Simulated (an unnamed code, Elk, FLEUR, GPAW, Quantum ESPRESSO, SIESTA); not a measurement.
**Code comparison for FeCo (Pm-3m, 2 atoms in the cell)**

Self-consistent single point.

```xyz
2
Lattice="2.8390 0.0000 0.0000 0.0000 2.8390 0.0000 0.0000 0.0000 2.8390" Properties=species:S:1:pos:R:3 pbc="T T T"
Fe     0.0000     0.0000     0.0000
Co     1.4195     1.4195     1.4195
```
Moments meant for the start (each program seeds them in its own way; μB, in the order of the atoms Fe Co): 4.0 3.0.

All programs got the same cell, k-point mesh and kind of occupations, and the same starting moments (in the unnamed code's words: kpoints.mp_grid.grid = 15 15 15; magnetization.spin_polarized = true; scf.occupations.method = gaussian; scf.occupations.width = 0.2 eV); potentials, basis and cutoffs are each program's usual ones.

```tsv
code	model	pressure (GPa)	size of the net moment (μB/atom)	k-points	cutoff
Quantum ESPRESSO	PBE, PSlibrary ultrasoft (PBE) pseudopotentials	0.90	2.26	120	55 Ry
Elk	PBE, all-electron FP-LAPW, Elk's shipped species files, APW+lo basis with extra local orbitals	–	2.25	120	rgkmax 8
FLEUR	PBE, all-electron FLAPW (FLEUR), scalar-relativistic valence	–	2.25	120	Kmax 3.7 1/bohr
unnamed code	PBE, default PAW files	1.06	2.25	120	420 eV
SIESTA	GGA PBE, numerical atomic orbitals DZP, PseudoDojo PBE standard norm-conserving potentials (rewritten from UPF to PSML)	-3.97	2.29	1688	grid 300 Ry
GPAW	PBE, GPAW PAW datasets PBE (gpaw-data 1.0.1)	2.48	2.25	120	850 eV
```

A dash marks a value that a program does not give, or that is left out as unsure.

The spread over the programs that give each value: pressure within 6.45 GPa; size of the net moment within 0.04 μB/atom.

The starting cell comes from a database of computed structures (which also holds hypothetical and non-ambient phases and stackings), without a prior relaxation at this level. On the unnamed code's run: The magnetic order is the one reached from the typed start; others were not searched systematically.

**Question.** Why do the programs differ, and what cannot be compared?

**Answer.** Differences of this kind can come from the potentials, where these differ, and from what each basis and cutoff leave unconverged. The valence holds different numbers of electrons (Quantum ESPRESSO 17, FLEUR 31, the unnamed code 33, SIESTA 33, GPAW 17). The zero of total energies and Fermi levels follows the potentials and each program's conventions, so they are not compared here. SIESTA uses small atom-centred bases, whose incompleteness enters pressures, forces and empty levels differently from a plane-wave cutoff. Elk and FLEUR treat all electrons, but the usual bases taken here (sphere radii, linearisation, local orbitals, empty states) were not tested for convergence, so the values are no reference for the others. The unnamed code's pressure is given at a fixed set of plane waves, as the other plane-wave codes print theirs; with its correction for the finite basis it is 1.21 GPa. Site moments depend on each program's spheres or projections; the total moment of the cell does not. The programs reduce the same mesh by symmetry to different extents, which changes the work and not the result. In the pressure, SIESTA (by 5.03) and GPAW (by 1.42) lie more than 1 GPa from the median of the plane-wave programs.

Left out of this page: ABINIT (with a known weakness of the program).

Keys are those of the unnamed code.
